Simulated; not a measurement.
Unnamed-code run on LiBeSb (P6_3mc, 6 atoms in the cell): self-consistent single point.

Level of theory: r2SCAN with spin-orbit coupling, default PAW files made with PBE (plane waves; the unnamed code).

```
LiBeSb
1.0
    4.15400     0.00000     0.00000
   -2.07700     3.59747     0.00000
    0.00000     0.00000     6.73900
Be Li Sb
2 2 2
Cartesian
  0.00000   2.39831   0.00000
  2.07700   1.19916   3.36950
  0.00000   0.00000   1.07150
  0.00000   0.00000   4.44100
  0.00000   2.39831   2.63495
  2.07700   1.19916   6.00445
```

Reference input (self-consistent single point, DFT, r2SCAN, plane waves, default PAW files made with PBE): basis.ecutwfc = 500 eV; kpoints.mp_grid.grid = 9 9 5; hamiltonian.xc = r2scan; hamiltonian.pseudopotentials = {kind: paw} (the program's default PAW files); scf.occupations.method = fermi_dirac; scf.occupations.width = 0.1 eV. This run's input differs from it in these lines:

Unnamed-code input:
```diff
@@ -19,2 +19,5 @@
   pseudopotentials: { kind: paw }
+magnetization:
+  noncollinear: true
+  spin_orbit: true
 scf:
```

Output (repeated stretches shortened):

```
SCF iter   1: F=—  HF=-13575.296030 eV  |F-HF|=—  |Δ(HF+E_count)|=         —  Δρ=2.77e-2  dr2=7.02e-1  dr2_τ=1.13e-2  dr2_m=0.00e0 (ungated)  ethr=1.71e-3  |M|=0.00e0 ∫|m|=0.00e0 μB  |m|>n=0.0e0 m-floor=0.0e0 τ_xc=0.0e0  β_m=0.30  ⟨swp⟩=1.4  Hψ=14332  notcnv=0…
all-band conjugate gradients solve this SCF's bands
preconditioner: auto → Resta (q_TF=auto, 2.339 Å⁻¹)
   [... lines left out ...]
SCF iter   6: F=—  HF=-13575.537319 eV  |F-HF|=—  |Δ(HF+E_count)|=   2.67e-5  Δρ=5.55e-5  dr2=3.37e-6  dr2_τ=1.40e-8  dr2_m=0.00e0 (ungated)  ethr=8.04e-8  |M|=0.00e0 ∫|m|=0.00e0 μB  |m|>n=0.0e0 m-floor=0.0e0 τ_xc=0.0e0  β_m=0.97  ⟨swp⟩=2.6  Hψ=3243  notcnv=0
SCF iter   7: F=-13575.537321 eV  HF=-13575.537321 eV  |F-HF|=7.51e-9  |Δ(HF+E_count)|=   1.27e-6  Δρ=9.23e-6  dr2=8.09e-8  dr2_τ=1.28e-9  dr2_m=0.00e0 (ungated)  ethr=2.50e-10  |M|=0.00e0 ∫|m|=0.00e0 μB  |m|>n=0.0e0 m-floor=0.0e0 τ_xc=0.0e0  [...]
SCF 1 converged in 7 iterations: F = -13575.537321 eV  dr2 = 8.09e-8
Magnetization: |M| = 0.0000 μB,  M = (+0.0000, +0.0000, +0.0000) μB
Absolute magnetization: 0.0000 μB (∫|m|)
  site 0: m = (+0.0000, +0.0000, +0.0000) μB, |m| = 0.0000 μB  (R = 1.03 Å)
  site 1: m = (+0.0000, +0.0000, +0.0000) μB, |m| = 0.0000 μB  (R = 1.03 Å)
  site 2: m = (+0.0000, +0.0000, +0.0000) μB, |m| = 0.0000 μB  (R = 1.08 Å)
  site 3: m = (+0.0000, +0.0000, +0.0000) μB, |m| = 0.0000 μB  (R = 1.08 Å)
  site 4: m = (+0.0000, +0.0000, +0.0000) μB, |m| = 0.0000 μB  (R = 1.03 Å)
  site 5: m = (+0.0000, +0.0000, +0.0000) μB, |m| = 0.0000 μB  (R = 1.03 Å)
Free energy (F): -13575.537321 eV
Internal energy: -13575.536795 eV  (E = F + TS)
E sigma→0 (E₀):  -13575.537058 eV
Entropy (-TS):   -0.000525 eV (-0.088 meV/atom)
Fermi energy:    8.888034 eV
   [... lines left out ...]
  atom   6  Sb     0.00000000    -0.00000000    -0.18646444
--- Stress (GPa, compression-positive) ---
        0.383470      -0.000000      -0.000000
        0.000000       0.383470       0.000000
        0.000000       0.000000       0.752416
  P = ⅓ Tr σ = 0.5065 GPa (5.065 kbar)
  The stress holds the Pulay correction. Without it, at fixed plane waves, as pw.x and ABINIT print it: P = 0.4990 GPa
```

The run converged in 7 iterations. Against the reference run the pressure hardly changes (0.53 to 0.51 GPa) and the largest force hardly changes (0.213 to 0.211 eV/Å).

The starting cell comes from a database of published, mostly measured structures (it also holds non-ambient and calculated ones), without a prior relaxation at this level. The unnamed code's pressure includes its estimate of the finite-basis (Pulay) stress. A gap is left out here, as mesh or smearing make it unsure.

Cost on one core of a shared machine: roughly 2 min.
